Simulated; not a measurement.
NH3 on the 1x1 (101) surface of anatase TiO2 (cut with top plane O), one in a 2x1 cell, energies for each (39.6 Å²). Energies are against NH3(g), without zero-point or thermal terms; each row is named by its start. No converged result for: 4 more starts.

Host crystal: anatase TiO2, with a band gap (PBE, scalar-relativistic without spin-orbit coupling).

Calculation: PBE (plane waves to 420 eV, PAW).

Set-up: 40 atoms, 9.4 Å thick at the start under the adsorbate (thin: gaps and levels are the slab's own); mesh 3x4x1; 0.01 eV smearing; dipole correction on; 14 atoms held, the rest relaxed; each run with such symmetry as its start has; no spin, no spin-orbit, no U, no dispersion correction.

A negative adsorption energy means that the adsorbate is more stable on the surface than in its reference. Starts that drift may end in the same place. Heights count from the host atoms within 0.3 Å of the top one.

```csv
starting site,E_ads (eV),height (Å),nearest host atom (Å),bonded to,change of the vacuum step (eV),lateral drift (Å)
over Ti at depth 0.9 Å,-0.79,1.34,Ti 2.33,Ti,-1.95,0.9
over Ti at depth 1.4 Å,-0.79,1.34,Ti 2.33,Ti,-1.94,2.5
bridge O-O (span 2.8 Å),-0.79,1.34,Ti 2.33,Ti,-1.94,1.7
```
